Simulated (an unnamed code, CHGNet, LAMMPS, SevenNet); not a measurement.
## Rutile RuO₂: properties by level of theory

Reference values: lattice constant a 4.497 Å (measured, room temperature, not corrected to a static lattice; as tabulated in Hiroi (2015), arXiv:1503.02262); lattice parameter c 3.105 Å (measured, room temperature, not corrected to a static lattice; as tabulated in Hiroi (2015), arXiv:1503.02262).

```tsv
level (code)	equilibrium lattice constant a (Å)	c axis length (Å)
ionic model grimes2000 (shell model, LAMMPS)	4.447	3.152
CHGNet 0.3.0 (CHGNet)	4.518	3.163
SevenNet-l3i5 (SevenNet)	4.544	3.139
LDA (unnamed code)	4.427	3.073
PBEsol (unnamed code)	4.466	3.092
r²SCAN (unnamed code)	[?]	[?]
```

Q: What belongs in the gaps?

A: 
- r²SCAN (unnamed code), equilibrium lattice constant a (Å): 4.480
- r²SCAN (unnamed code), c axis length (Å): 3.107

Differences from the reference values (errors of the level alone only where the reference is corrected to a static lattice):

```tsv
level	lattice constant a (%)	lattice parameter c (%)
ionic model grimes2000	-1.11	+1.51
CHGNet 0.3.0	+0.47	+1.87
SevenNet-l3i5	+1.05	+1.10
LDA	-1.56	-1.03
PBEsol	-0.69	-0.42
r²SCAN	-0.38	+0.06
```

Nearest: lattice constant a, not ranked (reference at room or unstated temperature); lattice parameter c, not ranked (reference at room or unstated temperature). Empirical potentials aren't ranked on values they can be fitted to.

Empirical potentials (ionic model grimes2000) are fitted to chosen data, which need not cover the solid at hand: agreement can be built in, and what lay outside the fit can be far off. Machine-learned potentials (CHGNet 0.3.0, SevenNet-l3i5) are trained on DFT data, which may include these solids.

The unnamed code's density-functional and Hartree–Fock values are scalar-relativistic unless marked +SOC, with PAW data made under PBE.

Differences are worked out from the printed values.
